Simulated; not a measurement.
Start of a relaxation of bcc V (1 1 1) on zinc-blende ZnSe (1 1 1) (film strained to the substrate, started from cuts of the bulks and a machine-learned relaxation; slabs Se4Zn4 and V12, which can lie off the formulas), prepared with a machine-learned potential:

```yaml
crystal:
  lattice:
    - [4.05491, 0.00000, -0.10825]
    - [2.02745, 3.51165, -0.07279]
    - [-1.36894, 1.04296, 24.84730]
  atoms:
    - { symbol: Se, position: [0.26747, 0.06788, 0.06858] }
    - { symbol: Se, position: [0.79151, 0.37304, 0.20138] }
    - { symbol: Se, position: [0.20509, 0.66864, 0.33544] }
    - { symbol: Se, position: [0.60393, 0.95309, 0.46882] }
    - { symbol: Zn, position: [0.86569, 0.71751, 0.01138] }
    - { symbol: Zn, position: [0.43575, 0.04866, 0.16812] }
    - { symbol: Zn, position: [0.85126, 0.34529, 0.30164] }
    - { symbol: Zn, position: [0.25135, 0.63018, 0.43592] }
    - { symbol: V, position: [0.26810, 0.48794, 0.60031] }
    - { symbol: V, position: [0.58088, 0.83514, 0.56563] }
    - { symbol: V, position: [0.65040, 0.80077, 0.67435] }
    - { symbol: V, position: [0.95831, 0.14430, 0.63640] }
    - { symbol: V, position: [0.03283, 0.11458, 0.74803] }
    - { symbol: V, position: [0.34192, 0.45771, 0.71132] }
    - { symbol: V, position: [0.41521, 0.42926, 0.82255] }
    - { symbol: V, position: [0.72445, 0.77150, 0.78558] }
    - { symbol: V, position: [0.79286, 0.74544, 0.89757] }
    - { symbol: V, position: [0.10345, 0.08726, 0.85907] }
    - { symbol: V, position: [0.17083, 0.06217, 0.96685] }
    - { symbol: V, position: [0.48245, 0.40333, 0.93460] }
```

Calculation: PBE (plane waves to 420 eV, PAW). Spin–orbit coupling is left out; the runs are not spin-polarised. Its k-point mesh 9×9×1, Fermi–Dirac width 0.05 eV.

Held fixed: cell quantities a, b, gamma; free forces relaxed under 0.04 eV/Å.

Question: What does it relax into, and how much energy is released?

Answer: The energy falls by 0.338 eV, and the end has space group P1.

```yaml
crystal:
  lattice:
    - [4.05487, 0.00000, -0.10975]
    - [2.02787, 3.51170, -0.05738]
    - [-1.37968, 1.15678, 24.78779]
  atoms:
    - { symbol: Se, position: [0.27416, 0.03893, 0.06521] }
    - { symbol: Se, position: [0.70192, 0.33017, 0.19882] }
    - { symbol: Se, position: [0.12566, 0.62016, 0.33281] }
    - { symbol: Se, position: [0.55005, 0.91077, 0.46645] }
    - { symbol: Zn, position: [0.90843, 0.72165, 0.01626] }
    - { symbol: Zn, position: [0.34735, 0.00758, 0.16675] }
    - { symbol: Zn, position: [0.77052, 0.29750, 0.30009] }
    - { symbol: Zn, position: [0.19523, 0.58811, 0.43417] }
    - { symbol: V, position: [0.30036, 0.52289, 0.60307] }
    - { symbol: V, position: [0.61342, 0.87039, 0.56941] }
    - { symbol: V, position: [0.68174, 0.83236, 0.67505] }
    - { symbol: V, position: [0.98741, 0.17857, 0.63423] }
    - { symbol: V, position: [0.06321, 0.14175, 0.74770] }
    - { symbol: V, position: [0.37214, 0.48653, 0.71138] }
    - { symbol: V, position: [0.44751, 0.45033, 0.82409] }
    - { symbol: V, position: [0.75669, 0.79576, 0.78762] }
    - { symbol: V, position: [0.83264, 0.75829, 0.90250] }
    - { symbol: V, position: [0.13754, 0.10567, 0.85935] }
    - { symbol: V, position: [0.20755, 0.07170, 0.96441] }
    - { symbol: V, position: [0.52020, 0.41457, 0.93418] }
```
